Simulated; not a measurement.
Unnamed-code run on HfCo (Cmcm, 4 atoms in the cell): self-consistent single point

Level of theory: LDA (PW92), default PAW files made with PBE (plane waves; the unnamed code).

This input was run:

Unnamed-code input:
```yaml
# HfCo
crystal:
  lattice:
    - [1.590915, -4.722289, 0.000000]
    - [1.590915, 4.722289, 0.000000]
    - [0.000000, 0.000000, 4.200900]
  atoms:
    - { symbol: Hf, position: [0.859480, 0.140520, 0.750000] }
    - { symbol: Hf, position: [0.140520, 0.859480, 0.250000] }
    - { symbol: Co, position: [0.584830, 0.415170, 0.750000], spin: 3.0 }
    - { symbol: Co, position: [0.415170, 0.584830, 0.250000], spin: 3.0 }
basis:
  ecutwfc: 420.0
kpoints:
  mp_grid: { grid: [7, 7, 5] }
hamiltonian:
  xc: lda
  pseudopotentials: { kind: paw }
magnetization:
  spin_polarized: true
scf:
  occupations: { method: gaussian, width: 0.1 }
output:
  forces: true
  eigenvalues: true
  stress: true
```

The program printed (abridged):

```
WARN dft: RAYON_NUM_THREADS=1 ignored (pool sized by the plan → 1); use --threads N
Pseudopotentials: kind: paw
Pseudopotential: Hf, paw, valence charge 26
Pseudopotential: Co, paw, valence charge 17
Crystal: 4 atoms, lattice volume = 63.121 Å³
Basis set: ecut = 420 eV, 1217 PW (Γ)
Bands: 56, of which v1, the nominal top of the filled ones, is band 43 counted from 1 (42 counted from 0)
Symmetry: 8 space group operations
Space group: Cmcm (ITA 63), of the structure as read, at distance tolerance 4.0e-5 Å
Magnetic group: BNS 63.457 (UNI 555), of the structure as read, at distance tolerance 4.0e-5 Å
k-points: 48 of 245
PAW frozen core: Hf, regenerated for the run's functional, and the local potential with it
PAW frozen core: Co, regenerated for the run's functional, and the local potential with it
Initial density: superposition of atomic densities (chi_scale 0.1, normalization cell)
Starting moments: Σ|m| = 6 μB on 2 of 4 sites
Initial wavefunctions: pseudopotential atomic-orbital guess
Eigensolver: davidson
Functional: x = slater, c = lda
iter 1 solved again at ethr=2.81e-3 eV; its pass at ethr=3.10e-3 eV (dr2=2.41e0 eV) is discarded
SCF iter   1: F=—  HF=-41081.044136 eV  |F-HF|=—  |Δ(HF+E_count)|=         —  Δρ=2.07e-1 (↑2.07e-1 ↓1.51e-1)  dr2=2.43e0  dr2_m=1.81e1  M=1.361 μB ∫|m|=1.700 μB  β_m=0.30  ethr=2.81e-3  ⟨swp⟩=1.7  Hψ=22622  notcnv=0
Mixer restart at iter 1: flushing history
all-band conjugate gradients solve this SCF's bands
preconditioner: auto → Kerker (q_TF=auto, 2.873 Å⁻¹)
spin=Collinear: Kerker preconditioning applied to the charge; magnetization (m = ρ↑ − ρ↓) channel mixes plain (no charge-response kernel on spin).
SCF iter   2: F=—  HF=-41079.743457 eV  |F-HF|=—  |Δ(HF+E_count)|=    1.30e0  Δρ=1.53e-1 (↑1.34e-1 ↓1.53e-1)  dr2=2.02e0  dr2_m=1.17e1  M=0.938 μB ∫|m|=1.270 μB  β_m=0.65  ethr=2.81e-3  ⟨swp⟩=2.0  Hψ=7106  notcnv=0
SCF iter   3: F=—  HF=-41082.538537 eV  |F-HF|=—  |Δ(HF+E_count)|=    2.80e0  Δρ=9.19e-2 (↑9.19e-2 ↓2.81e-2)  dr2=3.38e0  dr2_m=7.57e-1  M=0.175 μB ∫|m|=0.448 μB  β_m=0.61  ethr=2.34e-3  ⟨swp⟩=3.2  Hψ=12103  notcnv=0  defer=426
SCF iter   4: F=—  HF=-41080.924309 eV  |F-HF|=—  |Δ(HF+E_count)|=    1.61e0  Δρ=1.79e-2 (↑1.79e-2 ↓1.02e-2)  dr2=6.95e-1  dr2_m=2.39e-2  M=-0.026 μB ∫|m|=0.125 μB  β_m=0.66  ethr=2.34e-3  ⟨swp⟩=3.0  Hψ=11669  notcnv=0  defer=518
SCF iter   5: F=—  HF=-41080.861310 eV  |F-HF|=—  |Δ(HF+E_count)|=   6.30e-2  Δρ=1.54e-2 (↑1.54e-2 ↓6.44e-3)  dr2=1.38e-1  dr2_m=1.44e-2  M=0.012 μB ∫|m|=0.084 μB  β_m=0.69  ethr=8.08e-4  ⟨swp⟩=2.6  Hψ=8481  notcnv=0  defer=501
SCF iter   6: F=—  HF=-41080.895049 eV  |F-HF|=—  |Δ(HF+E_count)|=   3.37e-2  Δρ=1.46e-2 (↑1.46e-2 ↓9.54e-3)  dr2=2.21e-1  dr2_m=3.78e-3  M=0.004 μB ∫|m|=0.045 μB  β_m=0.85  ethr=1.60e-4  ⟨swp⟩=2.0  Hψ=8764  notcnv=0  defer=493
SCF iter   7: F=—  HF=-41080.903103 eV  |F-HF|=—  |Δ(HF+E_count)|=   8.05e-3  Δρ=6.59e-3 (↑3.46e-3 ↓6.59e-3)  dr2=4.58e-2  dr2_m=1.84e-3  M=-0.016 μB ∫|m|=0.016 μB  β_m=0.92  ethr=1.60e-4  ⟨swp⟩=2.0  Hψ=7015  notcnv=0  defer=493
SCF iter   8: F=—  HF=-41080.907147 eV  |F-HF|=—  |Δ(HF+E_count)|=   4.04e-3  Δρ=2.68e-4 (↑2.68e-4 ↓2.44e-4)  dr2=9.42e-5  dr2_m=1.40e-5  M=-0.001 μB ∫|m|=0.007 μB  β_m=0.96  ethr=5.33e-5  ⟨swp⟩=2.0  Hψ=7235  notcnv=0  defer=493
SCF iter   9: F=—  HF=-41080.907184 eV  |F-HF|=—  |Δ(HF+E_count)|=   3.65e-5  Δρ=8.65e-5 (↑8.65e-5 ↓7.72e-5)  dr2=1.29e-5  dr2_m=6.38e-7  M=-0.000 μB ∫|m|=0.002 μB  β_m=0.98  ethr=1.09e-7  ⟨swp⟩=2.6  Hψ=9743  notcnv=0  defer=493
SCF iter  10: F=—  HF=-41080.907183 eV  |F-HF|=—  |Δ(HF+E_count)|=   9.94e-7  Δρ=6.02e-5 (↑6.02e-5 ↓3.67e-5)  dr2=4.16e-6  dr2_m=9.54e-8  M=-0.000 μB ∫|m|=0.000 μB  β_m=0.99  ethr=1.50e-8  ⟨swp⟩=2.1  Hψ=8284  notcnv=0  defer=493
SCF iter  11: F=—  HF=-41080.907182 eV  |F-HF|=—  |Δ(HF+E_count)|=   4.00e-7  Δρ=1.06e-5 (↑9.47e-6 ↓1.06e-5)  dr2=2.87e-7  dr2_m=4.36e-10  M=0.000 μB ∫|m|=0.000 μB  β_m=1.00  ethr=4.84e-9  ⟨swp⟩=2.0  Hψ=6607  notcnv=0  defer=493
SCF iter  12: F=—  HF=-41080.907182 eV  |F-HF|=—  |Δ(HF+E_count)|=   2.47e-9  Δρ=7.86e-6 (↑7.86e-6 ↓4.87e-6)  dr2=7.73e-8  dr2_m=1.39e-9  M=-0.000 μB ∫|m|=0.000 μB  β_m=1.00  ethr=3.34e-10  ⟨swp⟩=1.4  Hψ=5577  notcnv=0  defer=493
SCF iter  13: F=—  HF=-41080.907182 eV  |F-HF|=—  |Δ(HF+E_count)|=   5.67e-9  Δρ=5.23e-6 (↑5.00e-6 ↓5.23e-6)  dr2=4.59e-8  dr2_m=8.68e-12  M=-0.000 μB ∫|m|=0.000 μB  β_m=0.88  ethr=8.99e-11  ⟨swp⟩=2.6  Hψ=9495  notcnv=0  defer=493
SCF iter  14: F=-41080.907182 eV  HF=-41080.907182 eV  |F-HF|=3.50e-8  |Δ(HF+E_count)|=  7.93e-10  Δρ=4.56e-6 (↑4.33e-6 ↓4.56e-6)  dr2=4.02e-8  dr2_m=1.05e-11  M=-0.000 μB ∫|m|=0.000 μB  ethr=5.34e-11  ⟨swp⟩=8.5  Hψ=20632  notcnv=0
SCF 1 converged in 14 iterations: F = -41080.907182 eV  dr2 = 4.02e-8
WARN: the starting moments were not kept: the SCF closed with an absolute magnetisation of 4.2e-6 μB, where they sum to 6 μB in size (2 sites) …
SCF converged after 14 iterations
Magnetization: -0.0000 μB (43.0000 up, 43.0000 down)
Absolute magnetization: 0.0000 μB (∫|ρ↑−ρ↓|, with the PAW one-centre terms)
Spin contamination: 0.0000 ħ² per cell (⟨S²⟩ above its minimum at these occupations)
Per-site moments (μB) at R_I (Å): [(2.4101562224050815e-7, 1.0700057559262501), (2.4101562188796695e-7, 1.0700057559262501), (-1.6595466723198075e-6, 1.0700057559262501), (-1.659546672353976e-6, 1.0700057559262501)]
Free energy (F): -41080.907182 eV
Harris-Foulkes:  -41080.907182 eV  (|F-HF|=3.50e-8)
Internal energy: -41080.890835 eV  (E = F + TS)
E sigma→0 (E₀):  -41080.899009 eV
Entropy (-TS):   -0.016347 eV (-4.087 meV/atom)
Fermi energy:    19.971356 eV
--- Per-component energies (eV) ---
  E_band       = -330.793955
  E_kinetic    = 1768.712429
  E_local      = -15587.552458  (includes V_loc(G=0)·N_el)
  E_nonlocal   = -1545.217916
  E_hartree    = 7070.154745
  E_xc         = -912.848398
  E_vxc        = -945.556018  (∫ρ·V_xc dr)
  E_paw        = -16281.751886  (= ΣΔE_a)
  E_vpaw       = 1838.496141  (= ΣTr[D̂ρ^β])
  E_aug_tail   = 0.000030  (compensation charges beyond the density's cutoff)
  E_ewald      = -15598.138367
  E_core_change = 5.750986  (= ΣΔE_core)
  E_smearing   = -0.016347  (= −TS)
  E_closure    = -0.000000  (closes the sum)
  Σ components = -41080.907182   (vs F -41080.907182, Δ=0.00e0)
--- Forces (eV/Å), atoms counted from 1 ---
  atom   1  Hf     0.00000000    -0.12221280     0.00000000
  atom   2  Hf     0.00000000     0.12221280     0.00000000
  atom   3  Co     0.00000000     0.05886303     0.00000000
  atom   4  Co     0.00000000    -0.05886303     0.00000000
  max |Σ_I F_I| component: 0.00e0 eV/Å
--- Stress (GPa, compression-positive) ---
      -10.006470       0.000000       0.000000
        0.000000     -10.949663       0.000000
        0.000000       0.000000     -11.376204
  P = ⅓ Tr σ = -10.7774 GPa (-107.774 kbar)
  The stress holds the Pulay correction. Without it, at fixed plane waves, as pw.x and ABINIT print it: P = -10.8956 GPa
--- Band table (eV; the first three rows and the last of 96) ---
  k-point 0 ↑: bands = ["-73.6883", "-73.6794", "-41.5613", "-41.5333", "-37.4346", "-37.4337", "-37.4038", "-37.3752", "-37.3688", "-37.3594", "-10.4073", "-10.3571", "-10.1123", "-10.1066", "-10.0865", "-10.0275", "8.4118", "8.4180", "8.4268", [...]
  k-point 1 ↑: bands = ["-73.6875", "-73.6803", "-41.5590", "-41.5364", "-37.4359", "-37.4350", "-37.3990", "-37.3758", "-37.3679", "-37.3603", "-10.3806", "-10.3484", "-10.1454", "-10.1318", "-10.0816", "-10.0338", "8.4107", "8.4124", "8.4318", [...]
  k-point 2 ↑: bands = ["-73.6853", "-73.6825", "-41.5526", "-41.5440", "-37.4377", "-37.4373", "-37.3887", "-37.3797", "-37.3656", "-37.3627", "-10.3192", "-10.3182", "-10.2113", "-10.1944", "-10.0680", "-10.0497", "8.4077", "8.4081", "8.4354", [...]
  k-point 47 ↓: bands = ["-73.6852", "-73.6825", "-41.5520", "-41.5478", "-37.4344", "-37.4340", "-37.3890", "-37.3806", "-37.3656", "-37.3626", "-10.4409", "-10.4199", "-10.1119", "-10.0915", "-10.0720", "-10.0438", "8.4124", "8.4175", "8.4298", [...]
```

The run converged in 14 iterations.

The starting cell comes from a database of computed structures (which also holds hypothetical and non-ambient phases and stackings), without a prior relaxation at this level. Its lattice was rescaled by up to half a per cent. Spin-orbit coupling is off. The starting moments vanished: the run ended non-magnetic, which need not be the lowest state. The program warned that a starting moment was not kept. With a pressure of about -11 GPa the cell is away from its equilibrium volume at this level. The unnamed code's pressure includes its estimate of the finite-basis (Pulay) stress.

Cost on one core of a shared machine: roughly 40 s.
